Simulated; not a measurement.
Consider SnTe in the rock salt structure (space group Fm-3m, No. 225; a = 6.409 Å). Axes: x, y, z lie along the cube axes.

One thing is altered: the cell is compressed by 0.28 % along y with no lateral relaxation; the atoms relax in the strained cell.

Levels (PAW, earlier PAW set): PBE (420 eV, without spin-orbit coupling); r2SCAN (500 eV, spin-orbit coupling left out); HSE06 (420 eV, no SOC); HSE06+SOC (420 eV, spin-orbit coupling included).

One geometry, relaxed with PBE, under each level:

| level | band gap | pressure |
|---|---|---|
| PBE | zero | 0.1 GPa |
| r2SCAN | 0.18 eV | -0.6 GPa |
| HSE06 | … | – |
| HSE06+SOC | 0.09 eV | – |

Q: Give the withheld HSE06 results.

A: 
- HSE06, band gap: 0.29 eV

Single points use the geometry relaxed with PBE. Their cutoffs differ, which shifts pressures a little. HSE06 was sampled on its mesh, a few special points and the semilocal edge points, so its gap is an upper bound. Differences between runs with and without spin-orbit coupling are approximate. With Te present, leaving out spin-orbit coupling can change the band edges. Stability against distortions was not tested. The runs without spin-orbit coupling are not spin-polarised. Gaps under 0.05 eV, about the width of the smearing, are given as zero. A zero or small gap of SnTe can be the functional's error rather than a property of the material.
